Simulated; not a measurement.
**A computed series for SiO2: pressure series**

Base system: SiO₂ (space group P3_221, No. 154; a = 5.0204 Å, c = 5.5091 Å).

Cell and atoms are relaxed at each pressure.

All numbers come from an electronic-structure code, PBE, PAW, cutoff 420 eV, without spin-orbit coupling, earlier PAW set.

Notes on the quantities. band gap: an upper bound: an edge found on the path is not a true extremum; the base alone.

```csv
change,band gap,volume per atom,c/a ratio
base,5.68 eV,13.36 Å³,1.097
pressure −2 GPa,5.47 eV,14.23 Å³,–
pressure −1 GPa,5.58 eV,13.84 Å³,1.094
pressure 0.9 GPa,5.75 eV,13.03 Å³,1.100
pressure 2.1 GPa,5.83 eV,12.64 Å³,1.103
pressure 4.5 GPa,5.98 eV,12.02 Å³,1.110
pressure 9 GPa,6.21 eV,[?],[?]
```

**Question.** Fill in the withheld entries from the trend.

**Answer.** 
- pressure 9 GPa, volume per atom: 11.19 Å³
- pressure 9 GPa, c/a ratio: 1.124

Load acts through the strain it causes; cell and atoms are relaxed under it. Stability against distortions was not tested. Competing high-pressure phases were not computed.
